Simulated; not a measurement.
A 64-atom cell of Ti on the C site in rock-salt TiC, charge 0, off equilibrium (a step of a relaxation). These are PBE, PAW (plane waves to 420 eV) values and carry that method's errors. 4×4×4 shifted k-points, no spin polarisation. The relaxation began from host sites. No random moves were made, so the site's symmetry is held.

```
64
Lattice="8.666 0.000 0.000 0.000 8.666 0.000 0.000 0.000 8.666" Properties=species:S:1:pos:R:3 pbc="T T T"
Ti     0.000     0.000    -0.322
Ti     0.000     2.488     2.167
Ti     2.488     0.000     2.167
Ti     2.168     2.168    -0.002
Ti     0.000     0.000     2.167
C      0.000     2.154     0.013
C      2.154     0.000     0.013
C      2.154     2.154     2.167
Ti     0.000     0.000     4.655
Ti     0.000     2.236     6.500
Ti     2.236     0.000     6.500
Ti     2.168     2.168     4.335
C      0.000     0.000     6.500
C      0.000     2.154     4.320
C      2.154     0.000     4.320
C      2.176     2.176     6.500
Ti     0.000     4.333    -0.070
Ti     0.000     6.178     2.167
Ti     2.236     4.333     2.167
Ti     2.168     6.498    -0.002
C      0.000     4.333     2.167
C      0.000     6.513     0.013
C      2.176     4.333    -0.010
C      2.154     6.513     2.167
Ti     0.000     4.333     4.403
Ti     0.000     6.430     6.500
Ti     2.174     4.333     6.500
Ti     2.168     6.498     4.335
C      0.000     4.333     6.500
C      0.000     6.513     4.320
C      2.176     4.333     4.343
C      2.176     6.490     6.500
Ti     4.333     0.000    -0.070
Ti     4.333     2.236     2.167
Ti     6.178     0.000     2.167
Ti     6.498     2.168    -0.002
C      4.333     0.000     2.167
C      4.333     2.176    -0.010
C      6.513     0.000     0.013
C      6.513     2.154     2.167
Ti     4.333     0.000     4.403
Ti     4.333     2.174     6.500
Ti     6.430     0.000     6.500
Ti     6.498     2.168     4.335
C      4.333     0.000     6.500
C      4.333     2.176     4.343
C      6.513     0.000     4.320
C      6.490     2.176     6.500
Ti     4.333     4.333    -0.007
Ti     4.333     6.430     2.167
Ti     6.430     4.333     2.167
Ti     6.498     6.498    -0.002
C      4.333     4.333     2.167
C      4.333     6.490    -0.010
C      6.490     4.333    -0.010
C      6.513     6.513     2.167
Ti     4.333     4.333     4.340
Ti     4.333     6.493     6.500
Ti     6.493     4.333     6.500
Ti     6.498     6.498     4.335
C      4.333     4.333     6.500
C      4.333     6.490     4.343
C      6.490     4.333     4.343
C      6.490     6.490     6.500
```

Q: Which atoms (counted from 1) feel the largest forces, and how much energy is released by the end of this relaxation?

A: 
```tsv
atom	Fx	Fy	Fz	size (eV/Å)
Ti1	0.00	0.00	2.79	2.79
Ti2	0.00	-2.79	0.00	2.79
Ti3	-2.79	0.00	0.00	2.79
Ti9	0.00	0.00	-2.79	2.79
Ti18	0.00	2.79	0.00	2.79
Ti35	2.79	0.00	0.00	2.79
```
Relaxation lowers the energy by 0.76 eV.
